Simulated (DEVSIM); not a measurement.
Device: CdTe p-i-n diode, at 350 K.

| layer (left to right) | material | thickness (μm) | Nd (cm⁻³) | Na (cm⁻³) | τn (s) | τp (s) |
|---|---|---|---|---|---|---|
| 1 | CdTe | 0.640 | - | 3.3e17 | 2.2e-9 | 2.2e-9 |
| 2 | CdTe | 33.0 | 2.7e11 | - | 2.2e-9 | 2.2e-9 |
| 3 | CdTe | 4.60 | 1.1e17 | - | 2.2e-9 | 2.2e-9 |

Left contact: ohmic. Right contact: ohmic. Voltage is applied to the left contact. Recombination: SRH at mid-gap, radiative. Mobility is constant in doping.

This is a model device: material constants are rounded textbook-type values typed into the input, and sizes, dopings and lifetimes were drawn at random. Values at 300 K; Nc and Nv go as T^1.5, mobilities as T to minus their exponent, the gap by Varshni's rule with the affinity fixed.

```tsv
parameter	CdTe
gap (eV)	1.5
affinity (eV)	4.28
permittivity	10.2
Nc (cm⁻³)	8e17
Nv (cm⁻³)	1.8e19
μn (cm²/Vs)	1000
μp (cm²/Vs)	80
T exponent of μn	1.7
T exponent of μp	1.5
B (cm³/s)	1e-10
Varshni α (eV/K)	0.00031
Varshni β (K)	108
```

Model (solved in DEVSIM): 1D drift-diffusion, Boltzmann statistics, complete ionisation; no tunnelling, impact ionisation, image-force lowering or self-heating.

Problem. Tabulate band edges, carrier densities and field at zero bias.

Solution. Energies count from the Fermi level of the right contact; mesh points crowd at the junctions.

| x (μm) | Ec (eV) | Ev (eV) | n (cm⁻³) | p (cm⁻³) | field (V/cm) |
|---|---|---|---|---|---|
| 0.000 | 1.358 | -0.128 | < 1e2 | 3.3e17 | ≈ 0 |
| 0.05462 | 1.358 | -0.128 | < 1e2 | 3.3e17 | ≈ 0 |
| 0.2238 | 1.358 | -0.128 | < 1e2 | 3.3e17 | ≈ 0 |
| 0.5032 | 1.358 | -0.128 | < 1e2 | 3.3e17 | ≈ 0 |
| 0.6300 | 1.349 | -0.136 | < 1e2 | 2.5e17 | -12000 |
| 0.6725 | 1.262 | -0.223 | < 1e2 | 1.4e16 | -12000 |
| 0.8081 | 1.183 | -0.303 | < 1e2 | 9.9e14 | -3300 |
| 1.597 | 1.080 | -0.405 | 280 | 3.3e13 | -670 |
| 3.816 | 0.989 | -0.497 | 5800 | 1.6e12 | -310 |
| 11.49 | 0.782 | -0.704 | 5600000 | 1.7e9 | -250 |
| 26.05 | 0.471 | -1.014 | 1.6e11 | 57000 | -180 |
| 32.17 | 0.336 | -1.150 | 1.5e13 | 640 | -420 |
| 33.23 | 0.262 | -1.224 | 1.7e14 | < 1e2 | -1400 |
| 33.53 | 0.189 | -1.296 | 1.9e15 | < 1e2 | -4500 |
| 33.64 | 0.101 | -1.384 | 3.5e16 | < 1e2 | -19000 |
| 33.69 | 0.068 | -1.418 | 1.1e17 | < 1e2 | -600 |
| 33.86 | 0.067 | -1.419 | 1.1e17 | < 1e2 | ≈ 0 |
| 34.43 | 0.067 | -1.419 | 1.1e17 | < 1e2 | ≈ 0 |
| 36.94 | 0.067 | -1.419 | 1.1e17 | < 1e2 | ≈ 0 |
| 37.85 | 0.067 | -1.419 | 1.1e17 | < 1e2 | ≈ 0 |
| 38.14 | 0.067 | -1.419 | 1.1e17 | < 1e2 | ≈ 0 |
| 38.24 | 0.067 | -1.419 | 1.1e17 | < 1e2 | ≈ 0 |
